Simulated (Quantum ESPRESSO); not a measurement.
## A short convergence ladder for NaBr (I4mm, 2 atoms in the cell)

```
NaBr
1.0
    2.10016    -2.10016     2.97008
    2.10016     2.10016     2.97008
   -2.10016    -2.10016     2.97008
Na Br
1 1
Direct
  0.01683   0.99158   0.99158
  0.00000   0.50000   0.50000
```

Base method: PBE, PseudoDojo standard norm-conserving (PBE) pseudopotentials (plane waves; Quantum ESPRESSO).

Base settings: ecutwfc = 90 Ry; occupations = smearing; smearing = fd; degauss = 0.00147 Ry; potentials = {Na: Na.upf, Br: Br.upf}; K_POINTS = automatic 5 5 5 0 0 0; conv_thr = 1e-11 Ry; mixing_beta = 0.4.

**The width of Fermi-Dirac smearing**

The mesh stays at the base's, so the ladder's end is converged at best in this setting alone.

Only quantities that move along the ladder and can be compared are tabulated.

```csv
degauss,free energy less the last step's (meV/atom),pressure (GPa)
0.073499 Ry,-99.64,2.24
0.036749 Ry,-2.00,1.12
0.0147 Ry,0.00,1.08
0.0073499 Ry,0.00,1.08
```

Widest degauss that holds the free energy within 5 meV/atom of the last step, with all finer ones: 0.036749 Ry; the step before is off by 100 meV/atom.

Widest degauss that holds the pressure within 1 GPa of the last step, with all finer ones: 0.036749 Ry; the step before is off by 1.2 GPa.

On the base run: the starting cell has typed, rounded lattice constants, without a prior relaxation at this level. Its lattice was rescaled by up to half a per cent. One atom was moved a little off its site on purpose.
